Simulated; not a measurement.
The parent structure is Os in the hcp (Mg type) structure (space group P6_3/mmc, No. 194; a = 2.754 Å, c = 4.347 Å; relaxed with 0.1 eV smearing).

Structures relaxed with PBE (PAW, no SOC).

Base:

Simulated powder pattern, Mo Kα, λ = 0.71073 Å (kinematic, ideal powder, no thermal factors, no anomalous dispersion; the 8 strongest lines at most, above 2 %, up to 2θ = 40°):

```csv
2θ (°),I/Imax (%),hkl
17.14,23,(100)
18.82,25,(002)
19.57,100,(101)
25.56,16,(102)
29.91,20,(110)
33.35,22,(103)
35.57,24,(112)
35.99,17,(201)
```

Perturbation: an isotropic linear strain of −1.50 %, atoms relaxed at fixed cell.

Task: Predict the new powder pattern.

Result: 
Simulated powder pattern, Mo Kα, λ = 0.71073 Å (kinematic, ideal powder, no thermal factors, no anomalous dispersion; the 8 strongest lines at most, above 2 %, up to 2θ = 40°):

```csv
2θ (°),d (Å),I/Imax (%),hkl
17.40,2.350,24,(100)
19.11,2.141,25,(002)
19.87,2.060,100,(101)
25.95,1.583,16,(102)
30.37,1.357,20,(110)
33.87,1.220,22,(103)
36.13,1.146,24,(112)
36.56,1.133,17,(201)
```

The indices refer to the base's conventional cell; one index is shown for lines that coincide.

Stability against distortions was not tested. The final runs are not spin-polarised.
